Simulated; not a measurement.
The parent structure is TiAl (space group P4/mmm, No. 123; relaxed with 0.1 eV smearing).

```
TiAl
1.0
    2.82407     0.00000     0.00000
    0.00000     2.82407     0.00000
    0.00000     0.00000     4.07475
Ti Al
1 1
Direct
  0.00000   0.00000   0.00000
  0.50000   0.50000   0.50000
```

Cartesian axes are those of the cell as printed.

All numbers come from PBE, scalar-relativistic without spin-orbit coupling.

Base values:

The pressure is 0.0 GPa and the shortest interatomic distance is 5.337 bohr.

Now apply this change: the cell is compressed by 0.50 % along x with no lateral relaxation; the atoms relax in the strained cell.

Task: What happens to the energy relative to the base, pressure and shortest interatomic distance?

Result: The energy stays essentially unchanged; the pressure (mean of the normal stresses, compression positive) goes from zero to 0.6 GPa; the shortest interatomic distance falls by 0.027 bohr to 5.310 bohr.

Whether these cells are dynamically stable was not tested. The final runs are not spin-polarised.
